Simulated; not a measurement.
Step 2 of the relaxation of Ga vacancy + O vacancy in beta Ga2O3, charge −1: positions (Å) and forces (eV/Å). All values below come from PBE, PAW (plane waves to 420 eV). 2×2×2 shifted k-points, no spin polarisation. The relaxation began from host sites, with small random moves.

```
118
Lattice="12.4550 0.0000 0.0019 0.0000 9.2503 0.0000 -2.7845 0.0000 11.4200" Properties=species:S:1:pos:R:3:forces:R:3 pbc="T T T"
Ga     0.0316    -0.0179     4.5143    0.3540   -0.0837    0.2353
Ga     3.2707     0.0331     3.9417   -0.5527    0.5043   -1.2712
Ga     4.8190     1.5361     1.1787   -1.2478    0.0962    0.9675
Ga     6.2269     1.5407     4.5237   -0.3938   -0.0176   -0.2039
Ga     7.7652    -0.0017     1.7744   -0.3869    0.0592    0.0141
Ga     9.5372     1.5366     3.9224   -0.2199   -0.0626    0.3122
Ga    11.0878    -0.0439     1.1549   -0.3384   -0.7083   -0.0381
O     -0.9916     1.5311     4.1781    0.1670    0.1734   -0.2722
O      1.8040    -0.0367     0.6071   -0.4945   -0.4589   -0.8548
O      1.3812    -0.1295     3.3180    0.2309   -0.4559   -0.0934
O      3.5618     1.5328     2.5629    0.7094    0.0489    0.2866
O      2.9655     1.5403     5.1058   -0.1058    0.2417    0.7220
O      5.8344    -0.0056     1.4344    0.5011   -0.1887   -0.0045
O      5.2392    -0.0052     4.2462    0.5541   -0.1867    0.2161
O      8.1276     1.5383     0.6067    0.1335   -0.0253    0.1258
O      7.6214     1.5396     3.2199    0.1595   -0.0143   -0.1342
O      9.7268     0.0221     2.4885    0.3908    0.1802   -0.4739
O      9.1561    -0.0082     5.0886    0.0466    0.1444    0.0025
Ga    -1.4203     0.0020    10.2018    0.7762   -0.3231    1.7558
Ga     0.1373     1.5362     7.5119    0.1432    0.0453    0.0201
Ga     1.8922     0.0036     9.6277   -0.1060    0.0388    0.1655
Ga     3.4346     1.5467     6.8975   -0.2363   -0.0905   -0.4093
Ga     4.8428     1.5416    10.2421   -0.2304   -0.0431   -0.1105
Ga     6.3672     0.0018     7.4901   -0.0897   -0.0097   -0.1093
Ga     8.1235     1.5533     9.6039    0.5367   -0.1917   -0.3964
Ga     9.6564    -0.0028     6.8838    0.0527    0.0098   -0.0232
O     -2.3748     1.5391     9.9496   -0.8821    0.4672   -0.2866
O      0.4610    -0.0025     6.3534   -0.1249    0.0942   -0.2741
O     -0.0259    -0.0033     8.9273    0.1334    0.0151   -0.2040
O      2.0656     1.5367     8.2105    0.0207    0.0226   -0.0457
O      1.5803     1.5442    10.7980    0.0720   -0.0433   -0.2638
O      4.4268    -0.0015     7.1928    0.2225    0.0558    0.1198
O      3.8510    -0.0040     9.9530    0.1018    0.0378    0.0082
O      6.7197     1.5367     6.3219    0.0653    0.0593    0.1775
O      6.2081     1.5450     8.9250    0.1516   -0.0138    0.1068
O      8.2926    -0.0031     8.2057   -0.1307    0.0553   -0.0144
O      7.7876     0.0264    10.8031    0.1562    0.2070    0.4622
O     10.6426     1.5438     7.1818   -0.1095   -0.1031   -0.1181
Ga     0.0486     3.0850     4.5235    0.1433    0.1816    0.1021
Ga     1.5590     4.5991     1.7693    0.2644   -1.0322    0.3198
Ga     3.2810     3.0714     3.8634   -0.6561   -0.8003   -0.7257
Ga     4.8360     4.6196     1.1701   -0.3648   -0.1002    0.1650
Ga     6.2412     4.6162     4.5278   -0.3223   -0.1025    0.0309
Ga     7.7727     3.0743     1.7822   -0.5689   -0.0332   -0.0560
Ga     9.5174     4.6380     3.9415    0.1595    0.2052    0.2229
Ga    11.0435     3.1361     1.1951   -0.2022    0.5255   -0.9649
O     -1.0130     4.6357     4.2612   -0.3018   -0.2398   -0.0188
O      1.8152     3.1158     0.5970   -0.1635    0.4971    0.0179
O      1.3774     3.2221     3.3075    0.1653    0.4509   -0.1723
O      3.4838     4.6304     2.4909    0.2187    0.2090   -0.2082
O      2.9786     4.6291     5.0937    0.1860    0.1088    0.3363
O      5.8428     3.0847     1.4390    0.3947    0.0898   -0.0195
O      5.2334     3.0824     4.2483    0.6155    0.2441    0.2126
O      8.1385     4.6142     0.6222    0.1148    0.0471   -0.0472
O      7.6207     4.6123     3.2152    0.2134   -0.0722   -0.0350
O      9.7082     3.0414     2.4682    0.2434   -0.1264   -0.0100
O      9.1719     3.0773     5.0831    0.0112    0.0067   -0.0642
O     12.0295     4.6300     1.4614   -0.2047    0.0507    0.0671
Ga    -1.3611     3.0913    10.2610   -0.0869    0.0293    0.5804
Ga     0.1482     4.6250     7.5098   -0.0408   -0.0636    0.0298
Ga     1.8956     3.0825     9.6312   -0.1151   -0.0794    0.0859
Ga     3.4339     4.6193     6.8896   -0.0610    0.1351   -0.3924
Ga     4.8509     4.6182    10.2485   -0.1716    0.0610   -0.0196
Ga     6.3763     3.0878     7.4947   -0.1810   -0.0526   -0.2077
Ga     8.1398     4.6313     9.6110    0.3165    0.2379   -0.1390
Ga     9.6659     3.0871     6.8803    0.0155    0.0459   -0.0133
O     -2.3893     4.6370     9.9132   -0.3406   -0.0210   -0.1418
O      0.4671     3.0834     6.3563   -0.1414   -0.1437   -0.2068
O     -0.0229     3.0872     8.9324    0.1812   -0.0397   -0.2299
O      2.0706     4.6244     8.2016   -0.0150    0.0302    0.0212
O      1.5717     4.6274    10.7906    0.0709    0.0536   -0.0144
O      4.4273     3.0823     7.1972    0.2943    0.0419    0.1216
O      3.8459     3.0814     9.9522    0.2079    0.0612    0.0295
O      6.7274     4.6229     6.3276    0.0135    0.0411    0.0744
O      6.2144     4.6147     8.9315    0.1130   -0.0283    0.1596
O      8.2880     3.0968     8.1839   -0.0740   -0.1255    0.1092
O      7.8085     3.0523    10.7842    0.1226   -0.0617    1.1106
O     10.6484     4.6257     7.1752   -0.0742    0.1390   -0.0689
Ga     0.0173     6.1580     4.5389    0.3128    0.0468   -0.2780
Ga     1.5842     7.7387     1.8223    0.0169    0.9790   -0.1003
Ga     3.2926     6.1611     3.9175   -0.1195    0.0397   -0.1303
Ga     4.8260     7.7093     1.1730   -0.3276    0.0523    0.1868
Ga     6.2417     7.7135     4.5308   -0.3311    0.0060    0.0165
Ga     7.7674     6.1713     1.7896   -0.1487   -0.1076   -0.0181
Ga     9.5247     7.7124     3.9314    0.1676   -0.3052    0.1567
Ga    11.0402     6.1716     1.1781   -0.2207   -0.1476   -0.1308
O     -1.0047     7.6928     4.2729   -0.4462   -0.0004   -0.0527
O      1.8608     6.1607     0.6286   -0.0632    0.0850   -0.1236
O      1.3778     6.1727     3.2319   -0.0802   -0.0576   -0.0319
O      3.4793     7.6821     2.4882    0.3057   -0.1363   -0.0522
O      2.9924     7.7051     5.0941    0.1356   -0.1931    0.4405
O      5.8325     6.1648     1.4443    0.3627    0.0095    0.0489
O      5.2565     6.1612     4.2350    0.3187    0.0721    0.0620
O      8.1311     7.7045     0.6214    0.1214    0.0773   -0.1351
O      7.6119     7.7151     3.2101    0.2437    0.0980   -0.0231
O      9.6753     6.1684     2.4935   -0.0231   -0.0332    0.0060
O      9.1401     6.1755     5.1018   -0.0568   -0.0329   -0.1266
O     12.0391     7.6832     1.4621   -0.1275    0.2679    0.1078
Ga    -1.3832     6.1662    10.2493    0.0360    0.0154    0.4116
Ga     0.1415     7.7060     7.4985    0.0511    0.0462    0.0782
Ga     1.9041     6.1723     9.6265   -0.0837   -0.0837    0.0266
Ga     3.4371     7.7083     6.8936   -0.1217   -0.0685   -0.3382
Ga     4.8442     7.7078    10.2414   -0.0762    0.0190    0.1161
Ga     6.3683     6.1688     7.4958   -0.0201   -0.0708   -0.1463
Ga     8.1314     7.6956     9.6089    0.2763   -0.1803   -0.1010
Ga     9.6508     6.1700     6.8814    0.1085   -0.0926    0.1264
O     -2.3925     7.6969     9.9174   -0.5819   -0.2209   -0.2271
O      0.4802     6.1618     6.3412    0.0037    0.0251    0.0244
O     -0.0209     6.1668     8.9322    0.0827    0.0088   -0.0697
O      2.0682     7.7061     8.2044    0.0003   -0.0112   -0.0338
O      1.5710     7.6998    10.7935    0.0550    0.0796   -0.0669
O      4.4380     6.1673     7.1986    0.0671   -0.0756    0.0799
O      3.8565     6.1676     9.9569    0.1130   -0.1410    0.0332
O      6.7248     7.7060     6.3338    0.0313    0.0382    0.0243
O      6.2101     7.7164     8.9331    0.1872    0.0511    0.1092
O      8.2799     6.1650     8.1918   -0.0855    0.0311   -0.0206
O      7.7648     6.1628    10.7954   -0.0160    0.0223    0.0611
O     10.6451     7.7077     7.1808   -0.0793   -0.0192   -0.0484
```

The cell's energy here lies 1.33 eV above the relaxed end, reached after 11 steps.
